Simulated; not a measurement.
The (111)A surface of zinc-blende AlAs, Al-terminated, CH3 on every top atom (bottom of the slab: 3 H on 4 bottom sites)

Calculation: PBE (plane waves to 420 eV, PAW).

Set-up: 51 atoms, 14.6 Å thick at the start with caps and adatoms; mesh 3x3x1; 0.025 eV smearing; dipole correction on; 8 atoms held, the rest relaxed; symmetry of the start imposed; spin-polarised, no spin-orbit, no U. The slab shows no gap over 0.04 eV on its mesh. The starting moment vanished. It is one candidate, not shown to be the stable structure of the face.

```json
{
 "work_function_of_the_top_face": "5.66 eV",
 "energy_released_by_relaxation": "0.68 eV",
 "cost": "roughly 50 core-minutes"
}
```
